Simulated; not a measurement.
# metastable tetragonal ZrO2: the defect Mg interstitial

The numbers are results of PBE, PAW (plane waves to 420 eV), not measurements. Cell: 96 sites, 2×2×2; final energies on a 2×2×2 shifted mesh. Site at the start: void with 4O nearest. Charged cells carry a point-charge image correction with potential alignment at far atoms. Dielectric constants: PBE linear response of the host. Finite-size and sampling errors can reach tenths of an eV here.  Spin–orbit coupling is left out. Each state is the lowest found from its start.

Formation energies E_f are given with the Fermi level at the valence-band maximum. Chemical conditions: O-rich (Δμ(Mg) = -5.37 eV, bounded by rock-salt MgO; only phases computed here count, gases as isolated molecules at 0 K); Zr-rich (Δμ(Mg) = -0.29 eV, bounded by rock-salt MgO; only phases computed here count, gases as isolated molecules at 0 K). Reference phases: Mg: hcp Mg.

The name describes the start; the neighbours show where the atoms ended.

Charges from +2 to 0 were run; one beyond them could lie lower near a band edge.

```tsv
charge	moment (μB)	largest move off a lattice site (Å)	oxygen neighbours of the Mg interstitial at the end (Å)	image correction with alignment (eV)	E_f, O-rich (eV)	E_f, Zr-rich (eV)
+2	not spin-polarised	0.65	O 1.98, O 1.99, O 2.02, O 2.04, O 2.04, O 2.05	0.20	0.75	-4.32
+1*	1.0	0.66	O 1.98, O 1.99, O 2.02, O 2.04, O 2.04, O 2.05	–	–	–
0†	not spin-polarised	0.80	O 1.97, O 1.97, O 2.03, O 2.04, O 2.07, O 2.08	0.00	8.34	3.26
```

* At this level the carrier isn't localised at the defect: at charge +1 electrons occupy the conduction band. Such a state is shallow or no state of the defect, and this cell gives it no level.

† Not settled in this cell, so no level is given: charge 0: carriers not clearly localised.

Flagged in the runs: a doubtful potential alignment, a host whose relaxation on this sampling wasn't shown to rest, a strain field that reaches the edge of the cell.
